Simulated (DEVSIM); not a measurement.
Structure: TiN/SiO2/p-Si capacitor, at 400 K.

Layer 1 from the left is SiO2, thickness (nm) 22.0. Layer 2 from the left is Si, thickness (nm) 450, Na (cm⁻³) 1.6e18.

Metal gate on the left, work function 4.7 eV. Fixed charge at the semiconductor interface -1.2e11 cm⁻² (in units of +e); interface traps 1e12 cm⁻² eV⁻¹, uniform in energy, neutral level at 0.7 of the gap above the valence band.

This is a model device: material constants are rounded textbook-type values typed into the input, and sizes, dopings and lifetimes were drawn at random. Values at 300 K; Nc and Nv go as T^1.5, mobilities as T to minus their exponent, the gap by Varshni's rule with the affinity fixed.

SiO2: gap (eV) 9, affinity (eV) 0.9, permittivity 3.9. Si: gap (eV) 1.124, affinity (eV) 4.05, permittivity 11.7, Nc (cm⁻³) 2.86e19, Nv (cm⁻³) 3.1e19, Varshni α (eV/K) 0.000473, Varshni β (K) 636.

Model (solved in DEVSIM): 1D Poisson equation in equilibrium, Boltzmann statistics, complete ionisation; no quantum confinement or tunnelling. Metal contacts follow the ideal Schottky-Mott rule: no Fermi-level pinning, no interface dipoles.

Q: What does the simulation give for the flat-band voltage, the minimum of the low-frequency capacitance?

A: flat-band voltage -0.87 V; minimum of the low-frequency capacitance 0.125 μF/cm².
